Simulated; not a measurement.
The reference is InP in the zinc blende structure (space group F-43m, No. 216; a = 5.9598 Å). Axes: x, y, z lie along the cube axes.

All numbers come from PBE (PAW; 420 eV plane waves; no SOC), earlier PAW set.

A first run, uniaxial strain ε_xx = +1.56 %, gives secant values C11 ≈ 85 GPa and C12 ≈ 43 GPa from its stress. A second run applies isotropic strain +0.69 %.

Question: What does linear elasticity predict for the bulk modulus −ΔP/(ΔV/V₀) in the second run, and what does the run give?

Answer: Linear elasticity: (C11 + 2 C12)/3 = 57 GPa. The run gives 56 GPa; any difference comes from nonlinear terms at these strains and numerical noise.

Stability against distortions was not tested.
